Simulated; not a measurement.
**One base run on the (100) slab of Sc (cut from a parent of space group no. 194; 4 atoms in the cell) and variants with one or two settings moved**

```yaml
crystal:
  lattice:
    - [3.26687, 0.00000, 0.00000]
    - [0.00000, 5.29311, 0.00000]
    - [0.00000, 0.00000, 15.80040]
  atoms:
    - { symbol: Sc, position: [0.50000, 0.25000, 0.37974] }
    - { symbol: Sc, position: [0.00000, 0.75000, 0.43987] }
    - { symbol: Sc, position: [0.00000, 0.25000, 0.56013] }
    - { symbol: Sc, position: [0.50000, 0.75000, 0.62026] }
```

Base run A: PBE, PAW files, self-consistent single point.

Its settings: basis.ecutwfc = 420 eV; kpoints.mp_grid.grid = 10 6 1; hamiltonian.xc = pbe; hamiltonian.pseudopotentials = {kind: paw} (an earlier, softer set of the program's PAW files); scf.occupations.method = cold; scf.occupations.width = 0.2 eV.

The starting cell comes from a database of computed structures (which also holds hypothetical and non-ambient phases and stackings), without a prior relaxation at this level. The slab is cut from that crystal, and its faces are unrelaxed. Its lattice was rescaled in the plane by a random factor within 2.5 % of one.

ΔF is the free energy per atom less that of run A. A dash stands where there is no value to compare (another energy zero or no entropy term, no result, no spin, no clean gap, or a mesh too coarse for one). Total energies depend on the potentials, the functional and any Hubbard or dispersion term, so they are compared only between runs that share all of them.

Runs:
- B: vacuum of 10 angstrom (first run: 12 Å)
- C: scf.convergence.dr2_threshold: default (1e-07 eV) → 0.01 eV
- D: scf.occupations.width: 0.2 eV → 0.05 eV
- E: hamiltonian.dispersion: default → d3bj [PBE-D3BJ]
- F: vacuum of 12 angstrom (first run: 12 Å); efield.axis: default → 3; efield.dipole_correction: default → true
- G: kpoints.mp_grid.grid: 10 6 1 → 11 7 1; scf.occupations.width: 0.2 eV → 0.03 eV
- H: scf.mixing.preconditioner: default (the program chose LDOS) → resta; scf.mixing.eps_inf: default → 10

```tsv
run	ΔF (meV/atom)	largest force (eV/Å)
A	0.00	0.690
B	-0.46	0.689
C	0.81	0.658
D	-3.2	0.716
E	–	0.725
F	0.00	0.690
G	-2.7	0.671
H	0.00	0.690
```

Run C against A: The free energy is nearly the same (within 1 meV/atom) and the largest force goes from 0.690 to 0.658 eV/Å.

Run H against A: The free energy stays essentially unchanged (within 1 meV/atom) and the largest force stays at 0.690 eV/Å.

Keys are those of the program.
